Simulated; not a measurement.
## Migration barriers: interstitial H in monoclinic ZrO2, charge state +1

Consider interstitial H in monoclinic ZrO2, charge state +1. Method: PBE, PAW (plane waves to 420 eV).

96-site cell at the relaxed PBE lattice, the Γ point alone, smearing 0.01 eV, spin-restricted, no finite-size correction. Energies are static. The charge state is imposed; whether it is stable for some Fermi level was not computed. Sites that were not tried may lie lower.

Barriers: single points on a 2×2×2 k-point mesh shifted by half a step at the bands' geometries.

```tsv
Route	Start site over the lowest site run (eV)	Hop (Å)	Forward barrier (eV)	Backward barrier (eV)	Neighbours at the start	Neighbours at the saddle	Saddle order	Forward, on the band's own sampling (eV)
a direct jump of one H atom	0.00	1.03	0.28	0.25	O at 0.99, O at 1.92 Å	O at 1.23, O at 1.24; Zr at 2.14 Å	not checked	0.28
a direct jump of one H atom	0.00	2.12	0.34	0.31	O at 0.99, O at 1.92 Å	O at 1.19, O at 1.27; Zr at 2.14 Å	not checked	0.35
```

Paths come from nudged elastic bands with a climbing image. Of the routes that converged and passed our checks, the lowest saddle point lies 0.28 eV above the lowest of the sites run (a direct jump of one H atom); other sites, such as split forms, and other routes may lie lower.  A further band (a direct jump of one H atom, 2.06 Å) gave 0.31 eV forward on its own sampling, 0.35 eV above the lowest site run, but the program raised a warning about an end point of the band, so it is not taken as a result.
